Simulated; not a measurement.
Start of a relaxation of Ga(As,Sb) alloy cell Ga8As7Sb (zinc blende start), prepared with a machine-learned potential:

```
CELL_PARAMETERS angstrom
     11.62023     0.00014    -0.00003
      0.00014    11.62013    -0.00004
     -0.00003    -0.00004    11.61991
ATOMIC_POSITIONS crystal
  Ga 0.49950 0.00097 0.01191
  Ga 0.75236 0.25015 0.99968
  Ga 0.75656 0.00526 0.24550
  Ga 0.00124 0.00026 0.99864
  Ga 0.24454 0.25561 0.00541
  Ga 0.49949 0.49913 0.99891
  Ga 0.75571 0.74393 0.00606
  Ga 0.24851 0.00057 0.25227
  Ga 0.49899 0.25013 0.25115
  Ga 0.75050 0.49820 0.25059
  Ga 0.49449 0.00636 0.50408
  Ga 0.75134 0.25200 0.49821
  Ga 0.75626 0.00660 0.74543
  Ga 0.00081 0.49930 0.00206
  Ga 0.24717 0.74932 0.99987
  Ga 0.99966 0.25168 0.25030
  Ga 0.24782 0.49927 0.24912
  Ga 0.49552 0.74348 0.24511
  Ga 0.00178 0.00129 0.49716
  Ga 0.24801 0.24960 0.49935
  Ga 0.49485 0.49398 0.49291
  Ga 0.76156 0.74996 0.49907
  Ga 0.24181 0.99607 0.74633
  Ga 0.50480 0.25690 0.74600
  Ga 0.75661 0.49393 0.75549
  Ga 0.00330 0.75009 0.25021
  Ga 0.00195 0.49899 0.50079
  Ga 0.24720 0.74845 0.49856
  Ga 0.00175 0.24973 0.74960
  Ga 0.24832 0.49954 0.74950
  Ga 0.48802 0.74907 0.75085
  Ga 0.00109 0.74819 0.75059
  As 0.62742 0.13205 0.12720
  As 0.87572 0.37496 0.12513
  As 0.87825 0.12772 0.37606
  As 0.12232 0.12482 0.12747
  As 0.37502 0.37763 0.12783
  As 0.62527 0.61959 0.12512
  As 0.88037 0.87487 0.12517
  As 0.37170 0.12846 0.37306
  As 0.62637 0.37244 0.37216
  As 0.88005 0.62114 0.37077
  As 0.62747 0.12879 0.62215
  As 0.87798 0.37253 0.62402
  As 0.87825 0.12820 0.87676
  As 0.12472 0.62451 0.12525
  As 0.36802 0.87254 0.12730
  As 0.12487 0.37492 0.37489
  As 0.36909 0.62349 0.37373
  Sb 0.62412 0.87752 0.37237
  As 0.12226 0.12653 0.62221
  As 0.37086 0.37539 0.62343
  Sb 0.62517 0.61998 0.62492
  As 0.88340 0.87724 0.62630
  Sb 0.37208 0.12753 0.87402
  As 0.62636 0.37517 0.87913
  As 0.88091 0.62365 0.87662
  As 0.12447 0.87502 0.37453
  As 0.12475 0.62436 0.62477
  As 0.36876 0.87520 0.62018
  As 0.12207 0.37758 0.87439
  As 0.36978 0.62070 0.87944
  Sb 0.62844 0.87491 0.87632
  As 0.12217 0.87256 0.87662
```

Level of theory: PBE (plane waves to 420 eV, PAW). No spin–orbit coupling. Its k-point mesh 2×2×2 shifted by 0.5, 0.5, 0.5, Fermi–Dirac width 0.01 eV.

Held fixed: nothing of the cell; free forces relaxed under 0.03 eV/Å.

Q: What does it relax into, and how much energy is released?

A: The energy falls by 0.142 eV, and the end has space group P1.

```
CELL_PARAMETERS angstrom
     11.61059     0.00016    -0.00064
      0.00016    11.60837     0.00039
     -0.00064     0.00039    11.60883
ATOMIC_POSITIONS crystal
  Ga 0.50025 0.00067 0.01477
  Ga 0.75051 0.25011 0.99978
  Ga 0.75753 0.00705 0.24421
  Ga 0.00095 0.00002 0.99891
  Ga 0.24313 0.25681 0.00610
  Ga 0.50000 0.49898 0.99902
  Ga 0.75693 0.74277 0.00607
  Ga 0.24870 0.00001 0.25136
  Ga 0.49982 0.25034 0.25038
  Ga 0.74995 0.49875 0.25072
  Ga 0.49377 0.00636 0.50582
  Ga 0.75099 0.25125 0.49788
  Ga 0.75620 0.00653 0.74384
  Ga 0.00115 0.49977 0.00123
  Ga 0.24778 0.74971 0.00006
  Ga 0.00007 0.25105 0.25081
  Ga 0.24786 0.49970 0.24975
  Ga 0.49383 0.74227 0.24498
  Ga 0.00140 0.00130 0.49786
  Ga 0.24822 0.25003 0.49974
  Ga 0.49377 0.49394 0.49186
  Ga 0.76381 0.75019 0.49994
  Ga 0.24116 0.99490 0.74489
  Ga 0.50659 0.25738 0.74467
  Ga 0.75736 0.49398 0.75718
  Ga 0.00220 0.75006 0.24979
  Ga 0.00136 0.49890 0.50009
  Ga 0.24814 0.74882 0.49777
  Ga 0.00162 0.25010 0.74995
  Ga 0.24868 0.49904 0.74984
  Ga 0.48586 0.75021 0.75004
  Ga 0.00054 0.74887 0.75111
  As 0.62735 0.12918 0.12736
  As 0.87535 0.37498 0.12517
  As 0.87729 0.12731 0.37472
  As 0.12307 0.12536 0.12688
  As 0.37449 0.37677 0.12676
  As 0.62508 0.62089 0.12503
  As 0.87900 0.87497 0.12491
  As 0.37281 0.12699 0.37507
  As 0.62488 0.37339 0.37304
  As 0.87939 0.62284 0.37302
  As 0.62699 0.12924 0.62268
  As 0.87716 0.37337 0.62504
  As 0.87725 0.12695 0.87476
  As 0.12485 0.62473 0.12514
  As 0.37093 0.87279 0.12748
  As 0.12489 0.37488 0.37488
  As 0.37060 0.62258 0.37286
  Sb 0.62527 0.87646 0.37325
  As 0.12305 0.12544 0.62303
  As 0.37314 0.37500 0.62288
  Sb 0.62503 0.62197 0.62501
  As 0.88148 0.87728 0.62503
  Sb 0.37349 0.12654 0.87519
  As 0.62731 0.37503 0.87680
  As 0.87924 0.62274 0.87733
  As 0.12465 0.87502 0.37475
  As 0.12480 0.62466 0.62489
  As 0.36808 0.87531 0.62264
  As 0.12308 0.37664 0.87529
  As 0.37052 0.62280 0.87685
  Sb 0.62638 0.87494 0.87669
  As 0.12299 0.87310 0.87512
```
